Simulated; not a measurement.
Ga2Se3 (Cc, No. 9)

Calculation: PBE (plane waves, PAW).

Settings: plane-wave cutoff 500 eV, scalar-relativistic PAW data made under PBE.

Cell: relaxed at this level.

- equilibrium volume per atom = 26.14 Å³/atom

Note: the volume lies 6 % above that of the published cell.

The computed numbers hold no vibrational or temperature effects.

It cost very roughly 16 core-minutes of CPU time.

The program is a first-principles code.
